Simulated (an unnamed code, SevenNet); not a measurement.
**Antifluorite K2O: properties by level of theory**

Reference values: lattice constant a 6.440 Å (measured, temperature not stated, not corrected to a static lattice; as tabulated in Syrotyuk et al. (2015), arXiv:1510.06546).

```
level (code)     lattice constant a (Å)  bulk modulus (GPa)
---------------  ----------------------  ------------------
SevenNet-l3i5                         …                   …
PBE (unnamed code)                          …                27.0
PBEsol (unnamed code)                   6.335                30.9
HSE06 (unnamed code)                        …                31.1
```

Problem. Fill in the missing entries.

Solution. 
- SevenNet-l3i5, lattice constant a (Å): 6.483
- SevenNet-l3i5, bulk modulus (GPa): 24.8
- PBE (unnamed code), lattice constant a (Å): 6.478
- HSE06 (unnamed code), lattice constant a (Å): 6.396

Machine-learned potentials (SevenNet-l3i5) are trained on DFT data: a solid inside that data is no test of them.

The unnamed code's density-functional and Hartree–Fock values are scalar-relativistic unless marked +SOC, with PAW data made under PBE.

Static lattice: no zero-point or thermal effects.
